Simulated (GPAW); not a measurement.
**Worked example: self-consistent single point of FeS₂ (Pnnm, 6 atoms in the cell) in GPAW**

Method: PBE, GPAW PAW datasets PBE (gpaw-data 1.0.1) (plane waves; GPAW).

The input file:

```python
from ase import Atoms
from ase.units import GPa
from gpaw import GPAW, PW

atoms = Atoms(['Fe', 'Fe', 'S', 'S', 'S', 'S'],
              cell=[[4.488021, 0.000000, 0.000000],
                    [0.000000, 5.472621, 0.000000],
                    [0.000000, 0.000000, 3.425326]],
              positions=[[2.244010, 2.736311, 1.712663],
                         [0.000000, 0.000000, 0.000000],
                         [1.344566, 4.805946, 1.712663],
                         [3.143455, 0.666675, 1.712663],
                         [3.588577, 3.402985, 0.000000],
                         [0.899444, 2.069636, 0.000000]],
              pbc=True)

calc = GPAW(mode=PW(850),
            xc='PBE',
            kpts={'size': (4, 4, 5), 'gamma': True},
            occupations={'name': 'methfessel-paxton', 'width': 0.01, 'order': 0},
            nbands=-4,
            convergence={'density': 1e-05, 'energy': 1e-05, 'bands': -2},
            symmetry={'symmorphic': False, 'tolerance': 0.0005},
            maxiter=150)

atoms.calc = calc

energy = atoms.get_potential_energy()
print('Energy (eV):', round(energy, 6))
forces = atoms.get_forces()
print('Forces (eV/Ang):')
print(forces.round(5))
stress = atoms.get_stress()
print('Stress (GPa, Voigt):', (stress / GPa).round(4))
```

Log, with long lists cut:

```
Input parameters:
  convergence: {bands: -2,
                density: 1e-05,
                energy: 1e-05}
  kpts: {gamma: True,
         size: (4, 4, 5)}
  maxiter: 150
  mode: {ecut: 850.0,
         name: pw}
  nbands: -4
  occupations: {name: methfessel-paxton,
                order: 0,
                width: 0.01}
  symmetry: {symmorphic: False,
             tolerance: 0.0005}
  xc: PBE

species:
  Fe:
    name: Iron
    Z: 26.0
    valence: 8
    core: 18
    charge: 0.0
    file: Fe.PBE.gz

    # Using partial waves for Fe as LCAO basis

  S:
    name: Sulfur
    Z: 16.0
    valence: 6
    core: 10
    charge: 0.0
    file: S.PBE.gz

    # Using partial waves for S as LCAO basis

Reference energy: -112669.388790  # eV

Spin-paired calculation

Convergence criteria:
 Maximum [total energy] change in last 3 cyles: 1e-05 eV / valence electron
 Maximum integral of absolute [dens]ity change: 1e-05 electrons / valence electron
 Maximum integral of absolute [eigenst]ate change: 4e-08 eV^2 / valence electron
 Maximum number of scf [iter]ations: 150

Symmetries present (total): 8
Symmetries with fractional translations: 4
80 k-points: 4 x 4 x 5 Monkhorst-Pack grid + [1/8,1/8,0.000000]
27 k-points in the irreducible part of the Brillouin zone
       k-points in crystal coordinates                weights
   0:     0.00000000    0.00000000    0.00000000          1/80
   1:     0.00000000    0.00000000    0.20000000          2/80
   2:     0.00000000    0.00000000    0.40000000          2/80
   [... 7 lines left out ...]
          ...
  26:     0.50000000    0.50000000    0.40000000          2/80

Wave functions: Plane wave expansion
  Cutoff energy: 850.000 eV
  Number of coefficients (min, max): 4698, 4752
  Pulay-stress correction: 0.000000 eV/Ang^3 (de/decut=0.000000)

Occupation numbers: Methfessel-Paxton:
  width: 0.0100  # eV
  order: 0

Eigensolver

Densities:
  Coarse grid: 32*40*24 grid
  Fine grid: 64*80*48 grid
  Total Charge: 0.000000

Density mixing:
  Method: separate
  Backend: pulay
  Linear mixing parameter: 0.05
  old densities: 5
  Damping of long wavelength oscillations: 50

Hamiltonian:
  XC and Coulomb potentials evaluated on a 64*80*48 grid
  External potential:
    NoExternalPotential

XC parameters: PBE with 2 nearest neighbor stencil

Number of atoms: 6
Number of atomic orbitals: 34
Number of bands in calculation: 24
Number of valence electrons: 40
Bands to converge: 22

Density initialized from atomic densities
  24 bands from LCAO basis set

Atomic positions and initial magnetic moments

Positions:
   0 Fe     2.244010    2.736311    1.712663    ( 0.0000,  0.0000,  0.0000)
   1 Fe     0.000000    0.000000    0.000000    ( 0.0000,  0.0000,  0.0000)
   2 S      1.344566    4.805946    1.712663    ( 0.0000,  0.0000,  0.0000)
   3 S      3.143455    0.666675    1.712663    ( 0.0000,  0.0000,  0.0000)
   4 S      3.588577    3.402985    0.000000    ( 0.0000,  0.0000,  0.0000)
   5 S      0.899444    2.069636    0.000000    ( 0.0000,  0.0000,  0.0000)

Unit cell:
           periodic     x           y           z      points  spacing
  1. axis:    yes    4.488021    0.000000    0.000000    32     0.1403
  2. axis:    yes    0.000000    5.472621    0.000000    40     0.1368
  3. axis:    yes    0.000000    0.000000    3.425326    24     0.1427

  Lengths:   4.488021   5.472621   3.425326
  Angles:   90.000000  90.000000  90.000000

Effective grid spacing dv^(1/3) = 0.1399

     iter     time        total  log10-change:
                         energy   eigst   dens
iter:   1 --:--:--   -39.209526   +0.68
iter:   2 --:--:--   -38.227260   -0.05  -1.01
iter:   3 --:--:--   -37.754024   -0.17  -1.07
iter:   4 --:--:--   -37.800873   -0.32  -1.19
iter:   5 --:--:--   -37.580816   -1.20  -1.43
iter:   6 --:--:--   -37.592758   -1.86  -1.95
   [... 3 lines left out ...]
iter:  10 --:--:--   -37.588210   -2.27  -2.10
iter:  11 --:--:--   -37.581974   -2.10  -2.10
iter:  12 --:--:--   -37.579841   -2.52  -2.56
iter:  13 --:--:--   -37.578693   -2.53  -2.69
iter:  14 --:--:--   -37.578637   -2.57  -2.96
iter:  15 --:--:--   -37.578516c  -2.38  -2.98
iter:  16 --:--:--   -37.578581c  -2.64  -3.31
iter:  17 --:--:--   -37.578496c  -2.53  -3.28
iter:  18 --:--:--   -37.578462c  -2.82  -3.47
iter:  19 --:--:--   -37.578444c  -2.89  -3.63
iter:  20 --:--:--   -37.578446c  -2.76  -3.94
   [... 9 lines left out ...]
iter:  30 --:--:--   -37.578447c  -3.70  -4.62
iter:  31 --:--:--   -37.578448c  -3.87  -4.64
iter:  32 --:--:--   -37.578447c  -3.95  -4.48
iter:  33 --:--:--   -37.578447c  -4.01  -4.69
iter:  34 --:--:--   -37.578447c  -3.77  -4.76
iter:  35 --:--:--   -37.578447c  -3.97  -5.15c
iter:  36 --:--:--   -37.578447c  -4.01  -5.24c
iter:  37 --:--:--   -37.578447c  -4.27  -5.32c
iter:  38 --:--:--   -37.578447c  -4.32  -5.22c
iter:  39 --:--:--   -37.578447c  -4.33  -5.77c
iter:  40 --:--:--   -37.578447c  -4.45  -5.84c
   [... 46 lines left out ...]
iter:  87 --:--:--   -37.578447c  -7.14  -10.06c
iter:  88 --:--:--   -37.578447c  -7.23  -10.10c
iter:  89 --:--:--   -37.578447c  -7.34  -10.13c
iter:  90 --:--:--   -37.578447c  -7.06  -10.23c
iter:  91 --:--:--   -37.578447c  -7.29  -10.25c
iter:  92 --:--:--   -37.578447c  -7.40c -10.29c

Converged after 92 iterations.

Dipole moment: (-0.000002, 0.000002, -0.000000) |e|*Ang

Energy contributions relative to reference atoms: (reference = -112669.388790)

Kinetic:        +18.704436
Potential:      -16.130110
External:        +0.000000
XC:             -40.906825
Entropy (-ST):   +0.000000
Local:           +0.754051
SIC:             +0.000000
--------------------------
Free energy:    -37.578447
Extrapolated:   -37.578447

Showing only first 2 kpts
 Kpt  Band  Eigenvalues  Occupancy
  0    18      8.38241    2.00000
  0    19      8.56647    2.00000
  0    20     10.24076    0.00000
  0    21     10.38279    0.00000

  1    18      8.84560    2.00000
  1    19      8.91935    2.00000
  1    20     10.48616    0.00000
  1    21     10.61192    0.00000

Fermi level: 9.49673

Gap: 0.868 eV
Transition (v -> c):
  (s=0, k=10, n=19, [0.25, 0.00, 0.20]) -> (s=0, k=8, n=20, [0.00, 0.50, 0.40])
Direct/indirect transitions are different
Direct gap: 1.078 eV
Transition at: (s=0, k=8, n=19, [0.00, 0.50, 0.40])
Energy (eV): -37.578447

Forces in eV/Ang:
  0 Fe    0.00000    0.00000    0.00000
  1 Fe    0.00000    0.00000    0.00000
  2 S    -0.30775   -0.13911    0.00000
  3 S     0.30775    0.13911    0.00000
  4 S    -0.30775    0.13911    0.00000
  5 S     0.30775   -0.13911    0.00000

Stress tensor:
     0.021193     0.000000     0.000000
     0.000000     0.022947     0.000000
     0.000000     0.000000     0.025674
Stress (GPa, Voigt): [3.3955 3.6764 4.1135 0.     0.     0.    ]
```

The run converged in 92 iterations. GPAW prints stress with tension positive.

The starting cell comes from a database of computed structures (which also holds hypothetical and non-ambient phases and stackings), without a prior relaxation at this level. Its lattice was rescaled by a random factor within 2.5 % of one. With a pressure of about -4 GPa the cell is away from its equilibrium volume at this level.

Cost on one core of a shared machine: roughly 4 min.
